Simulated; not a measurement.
Start from KMgF3 in the cubic perovskite structure (space group Pm-3m, No. 221; a = 3.991 Å). Axes: x, y, z lie along the cube axes.

Structures relaxed with the program, PBEsol, PAW, cutoff 420 eV, scalar-relativistic without spin-orbit coupling.

Base:

Simulated powder pattern, Cu Kα, λ = 1.54184 Å (kinematic, ideal powder, no thermal factors, no anomalous dispersion; the 10 strongest lines at most, above 2 %, up to 2θ = 90°):

```
2θ (°)  I/Imax (%)    hkl
------  ----------  -----
31.70           83  (110)
39.09           75  (111)
45.45          100  (200)
56.47           30  (211)
66.23           52  (220)
75.29           12  (310)
79.67           16  (311)
83.99           16  (222)
```

Modification: biaxial strain −3.00 %, plane normal [001], relaxed out of plane (Cartesian); in-plane vectors clamped, the third vector and the atoms free.

Q: Predict the new powder pattern.

A: 
Simulated powder pattern, Cu Kα, λ = 1.54184 Å (kinematic, ideal powder, no thermal factors, no anomalous dispersion; the 10 strongest lines at most, above 2 %, up to 2θ = 90°):

| 2θ (°) | I/Imax (%) | hkl |
|---|---|---|
| 31.92 | 76 | (101) |
| 32.71 | 36 | (110) |
| 39.69 | 100 | (111) |
| 44.56 | 50 | (002) |
| 46.94 | 84 | (200) |
| 56.37 | 14 | (112) |
| 57.88 | 26 | (211) |
| 66.72 | 48 | (202) |
| 68.56 | 22 | (220) |
| 85.52 | 21 | (222) |

The indices refer to the base's conventional cell; one index is shown for lines that coincide. The space group is now P4/mmm (No. 123).

Whether these cells are dynamically stable was not tested.
